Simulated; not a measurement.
Input:

```xyz
2
Lattice="0.0270 3.2495 3.2495 3.2495 0.0270 3.2495 3.2495 3.2495 0.0270" Properties=species:S:1:pos:R:3 pbc="T T T"
Cd     0.0055     0.0055     0.0055
Te     1.6260     1.6260     1.6260
```

Level of theory: r2SCAN with spin-orbit coupling, rigid bands (plane waves, PAW). Condition of this run: biaxial stress in (111) of 0.5 GPa (compression positive) (the target of the relaxation). Geometry: cell and atoms relaxed with PBEsol, then loaded as said.

Task: Predict the conductivity mass (n e² τ/σ) of dilute electrons at 300 K, with σ averaged over directions.

Result: 0.100 mₑ.

Task: What conductivity effective mass do dilute holes have at 300 K, with the same average?

Result: 0.49 mₑ. The holes are heavier along [111] than in the (111) plane.

Task: And the band gap?

Result: 1.00 eV at this level; semilocal functionals usually fall short of the measured gap.

Rigid bands, one relaxation time for all states, no polarons. Geometry: cell and atoms relaxed with PBEsol.
